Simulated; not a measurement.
## Spinel HgCr2O4

Method: PBE (PAW).

Numerical settings: plane-wave cutoff 500 eV, 8×8×8 k mesh, Fermi–Dirac smearing 0.05 eV, spin-polarised with parallel moments, scalar-relativistic PAW data made under PBE.

Cell: relaxed at this level.

```yaml
equilibrium_volume_per_atom: 12.03 Å³/atom
lattice_parameter_a: 8.766 Å
```

Note: the magnetic order was assumed, not searched for or taken from measurement.

Spin–orbit coupling is not included; it can shift volumes and moduli of such heavy elements.

The computed numbers hold no vibrational or temperature effects.
